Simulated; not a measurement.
## MoTe2 (1×1) on TiSe2 (1×1), started at antiparallel, shifted by (2/3,1/3) (TiSe2 octahedral (1T); MoTe2 trigonal-prismatic (1H); facing atoms over hollows or bridges; layers strained to one cell)

Computed with PBE+D3(BJ) (plane waves to 420 eV, PAW). Scalar-relativistic, without spin–orbit coupling; the runs are not spin-polarised; with elements this heavy it can move edges by tenths of an eV. Its k-point mesh 15×15×1, Fermi–Dirac width 0.05 eV. A dipole correction is on.

* **gap between facing atomic planes**: 3.13 Å
* **step of the vacuum level across the stack (top less bottom)**: -0.52 eV
* **in-plane strain of MoTe2 against the same sheet relaxed alone**: -0.6 %
* **interaction energy of the frozen layers**: -33.7 meV/Å²
* **interaction energy without the D3 term at this geometry**: +3.8 meV/Å²
* **work functions of the lower and upper faces**: 5.31 and 4.78 eV
* **electron and hole barriers of MoTe2, by shifting the isolated sheet's edges rigidly with the potential inside it**: 1.17 and 0.03 eV
* **work function of the free TiSe2 face**: 5.28 eV
* **electron barrier by the Schottky–Mott rule, from the layers frozen as in the stack**: 1.68 eV

```xyz
6
Lattice="3.4830 0.0000 0.0000 -1.7415 3.0163 0.0000 0.0000 0.0000 27.8200" Properties=species:S:1:pos:R:3 pbc="T T T"
Se     1.7415     1.0054     8.9587
Ti     0.0000     0.0000    10.5247
Se     0.0000     2.0109    12.0857
Te     0.0000     0.0000    15.2111
Mo     0.0000     2.0109    17.0378
Te     0.0000     0.0000    18.8621
```
